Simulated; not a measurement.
# Effective masses and thermopower of SiC (Imm2)

Consider the following.

```
CSi
1.0
    0.10457     2.29619     2.08804
    2.29619     0.10457     2.08804
    2.40076     2.40076     0.00000
Si C
1 1
Direct
  0.00370   0.00370   0.99630
  0.24630   0.24630   0.25370
```

Level of theory: PBE with spin-orbit coupling, rigid bands (plane waves, PAW). Condition of this run: uniaxial stress along [110] of -35 GPa (compression positive) (the target of the relaxation). How the cell was made: cell and atoms relaxed with PBEsol, then loaded as said.

```json
{
 "band_gap": "0.27 eV",
 "electron conductivity mass (300 K, dilute)": "0.27 (x), 0.27 (y), 0.57 (z) mₑ",
 "hole conductivity mass (300 K, dilute)": "0.68 (x), 0.68 (y), 0.50 (z) mₑ",
 "effective density of states N_c (300 K)": "5.9e18 cm⁻³",
 "effective density of states N_v (300 K)": "1.3e19 cm⁻³",
 "density_of_states_mass_electrons": "0.38 mₑ",
 "density_of_states_mass_holes": "0.63 mₑ",
 "Seebeck coefficient, n-type 1e19 cm⁻³, 300 K": "-182 μV/K",
 "best n-type power factor at 300 K for τ = 10 fs (best axis; densities from 1e16 to 1e21 cm⁻³ tried, whether or not they can be reached)": "3.5 μW/(cm·K²) at 3e19 cm⁻³",
 "Seebeck coefficient, p-type 1e19 cm⁻³, 300 K": "251 μV/K"
}
```

Rigid bands; masses and Seebeck coefficients take one relaxation time τ for all states and one kind of carrier; polarons and phonon drag are left out. Geometry: cell and atoms relaxed with PBEsol.
